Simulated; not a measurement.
**Si (diamond structure), cut as disc in (001) centred on an atom, 69 atoms under the ending, 1.39 nm across, dimers on {100} faces, F-ended**

Computed with PBE (plane waves to 420 eV, PAW).

k-points: zone centre alone; occupations: Fermi-Dirac, 0.020 eV; spin polarisation not allowed. Spin-orbit coupling is left out.

 The relaxation kept the symmetry of its start, so a lower minimum of less symmetry isn't excluded.

Levels round the gap, from the highest filled one. The participation number counts the atoms that a level spreads over, the last column its weight on the outer atoms and the ending.

```tsv
level	E (eV)	participation number	weight
filled, level 285	(withheld)	66	0.60
filled, level 286	-0.30	60	0.71
filled, level 287	-0.25	55	0.66
filled, level 288	-0.25	55	0.66
filled, level 289	-0.24	66	0.69
filled, level 290	-0.24	66	0.69
filled, level 291	-0.01	62	0.68
filled, level 292	0.00	64	0.55
empty, level 293	(withheld)	79	0.64
empty, level 294	1.81	72	0.72
empty, level 295	1.82	76	0.68
empty, level 296	1.82	76	0.68
empty, level 297	1.88	77	0.69
empty, level 298	1.90	79	0.76
empty, level 299	2.07	77	0.74
empty, level 300	(withheld)	77	0.74
```

Task: What belongs in the gaps?

Result: 
- empty, level 293, E (eV): 1.58
- empty, level 300, E (eV): 2.07
- filled, level 285, E (eV): -0.37
